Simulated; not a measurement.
GaP under load (space group R3m), the program with PBEsol with spin-orbit coupling, rigid bands. Condition of this run: uniaxial stress along [111] of 2 GPa (compression positive) (the target of the relaxation). Band gap 1.34 eV, N_c = 4.57e19 cm⁻³ and N_v = 9.00e18 cm⁻³ at 300 K, direction-averaged conductivity masses of 0.347 mₑ (electrons) and 0.349 mₑ (holes). Take k_BT = 0.02585 eV.

**Question.** Find the intrinsic carrier density and the intrinsic Fermi level.

**Answer.** n_i = √(N_c N_v) exp(−E_g/2k_BT) = 2.03e19 × exp(−25.92) = 1.1e8 cm⁻³. The level lies (k_BT/2) ln(N_v/N_c) = -21 meV from mid-gap (positive towards the conduction band). Each 0.1 eV added to the gap lowers n_i by a factor of 6.9.

**Question.** What built-in voltage has an abrupt junction with N_A = 1e17 and N_D = 1e18 cm⁻³, all dopants ionised?

**Answer.** V_bi = E_g/e − (k_BT/e) ln(N_c N_v/(N_A N_D)) = 1.34 − 0.02585 × 8.32 = 1.12 V, for the computed gap.

**Question.** What thermal injection velocity √(2k_BT/πm) limits a ballistic channel?

**Answer.** 9.13e6 cm/s for electrons and 9.11e6 cm/s for holes, a ratio of √(m_h/m_e) = 1.00, for dilute carriers and the direction-averaged masses. Under this load holes are much lighter along [111] than across it, so their real limit depends on the channel's direction.

Rigid bands with the computed gap, which PBEsol puts well below the real one, so the real n_i is far lower and V_bi higher; masses take one relaxation time for all states.
